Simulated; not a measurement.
TiC: response to strain

Take TiC in the rock salt structure (space group Fm-3m, No. 225; a = 4.3327 Å; relaxed with 0.1 eV smearing) as the base. Axes: x, y, z lie along the cube axes.

Strains are applied to the cell and any free atomic positions relax; under biaxial strain the out-of-plane vector relaxes too; under stress the whole cell relaxes.

Levels (PAW, earlier PAW set): PBE (420 eV, no spin-orbit coupling); r2SCAN (500 eV, scalar-relativistic without spin-orbit coupling).

The base cell above is that of PBE; each level relaxes its own structures.

Notes on the quantities. energy relative to the base: free energy F.

```json
[
 {"case": "biaxial strain −0.68 %, plane normal [001], relaxed out of plane", "energy relative to the base, PBE": "+1.7 meV/atom", "energy relative to the base, r2SCAN": "(withheld)"},
 {"case": "isotropic strain +4.16 %", "energy relative to the base, PBE": "+109 meV/atom", "energy relative to the base, r2SCAN": "+114 meV/atom"},
 {"case": "uniaxial strain ε_yy = +1.39 %", "energy relative to the base, PBE": "+3.0 meV/atom", "energy relative to the base, r2SCAN": "+3.1 meV/atom"},
 {"case": "uniaxial stress, 3 GPa tension along z", "energy relative to the base, PBE": "+0.7 meV/atom", "energy relative to the base, r2SCAN": "+0.6 meV/atom"},
 {"case": "strain tensor (xx, yy, zz, yz, xz, xy) = (+0.03, +1.25, −1.82, +1.54, −0.05, +0.71) %", "energy relative to the base, PBE": "+13 meV/atom", "energy relative to the base, r2SCAN": "(withheld)"}
]
```

Problem. Some entries are withheld; estimate them.

Solution. 
- biaxial strain −0.68 %, plane normal [001], relaxed out of plane, energy relative to the base, r2SCAN: +1.8 meV/atom
- strain tensor (xx, yy, zz, yz, xz, xy) = (+0.03, +1.25, −1.82, +1.54, −0.05, +0.71) %, energy relative to the base, r2SCAN: +13 meV/atom

The two levels differ by at most about 5.2 meV/atom. They put the cases in the same order.

Beyond what the load breaks, stability against distortions was not tested. The final runs are not spin-polarised.
